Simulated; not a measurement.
A computed series for GaAs: response to strain

Base system: GaAs in the zinc blende structure (space group F-43m, No. 216; a = 5.659 Å). Axes: x, y, z lie along the cube axes.

Strains are applied to the cell and any free atomic positions relax; under biaxial strain the out-of-plane vector relaxes too.

The values are results of PBEsol, PAW, 420 eV (without spin-orbit coupling), not measurements.

| case | shortest interatomic distance | ratio −ε⊥/ε∥ | band gap |
|---|---|---|---|
| base | 2.450 Å | – | 0.42 eV |
| biaxial strain −2.50 %, plane normal [111], relaxed out of plane | 2.412 Å | 0.48 | 0.55 eV |
| biaxial strain −2.08 %, plane normal [111], relaxed out of plane | 2.418 Å | 0.48 | 0.54 eV |
| biaxial strain −1.67 %, plane normal [111], relaxed out of plane | 2.424 Å | 0.47 | [?] |
| biaxial strain −1.25 %, plane normal [111], relaxed out of plane | 2.431 Å | 0.47 | 0.50 eV |
| biaxial strain −0.83 %, plane normal [111], relaxed out of plane | [?] | 0.47 | 0.48 eV |
| biaxial strain −0.42 %, plane normal [111], relaxed out of plane | 2.444 Å | – | 0.45 eV |
| biaxial strain +0.42 %, plane normal [111], relaxed out of plane | 2.451 Å | – | [?] |
| biaxial strain +2.08 %, plane normal [111], relaxed out of plane | 2.454 Å | 0.44 | 0.13 eV |
| biaxial strain +2.50 %, plane normal [111], relaxed out of plane | 2.455 Å | 0.44 | [?] |

Problem. Complete the table.

Solution. 
- biaxial strain −1.67 %, plane normal [111], relaxed out of plane, band gap: 0.52 eV
- biaxial strain −0.83 %, plane normal [111], relaxed out of plane, shortest interatomic distance: 2.437 Å
- biaxial strain +0.42 %, plane normal [111], relaxed out of plane, band gap: 0.34 eV
- biaxial strain +2.50 %, plane normal [111], relaxed out of plane, band gap: 0.11 eV

Whether these cells are dynamically stable was not tested. The zero or small gap of GaAs under biaxial strain +2.08 %, plane normal [111], relaxed out of plane and GaAs under biaxial strain +2.50 %, plane normal [111], relaxed out of plane can change with the level of theory.
